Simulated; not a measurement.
A free zigzag chain of Sc atoms, off equilibrium:

```
CELL_PARAMETERS angstrom
     13.00000     0.00000     0.00000
      0.00000    11.00000     0.00000
      0.00000     0.00000     4.76000
ATOMIC_POSITIONS crystal
  Sc 0.44077 0.50000 0.00000
  Sc 0.55923 0.50000 0.50000
```
Starting moments (μB, in the order of the record's atoms Sc Sc): 1.0 1.0.

Level of theory: PBE (plane waves to 420 eV, PAW). Mesh 1×1×64. Collinear spin, started with parallel moments. It repeats along c; a and b span vacuum. A hypothetical model. Fermi–Dirac width 0.02 eV.

### Question
What forces act on the atoms (eV/Å, in the order given)?

### Answer
```csv
atom,Fx,Fy,Fz
Sc1,-0.545,0.000,0.000
Sc2,0.545,0.000,0.000
```
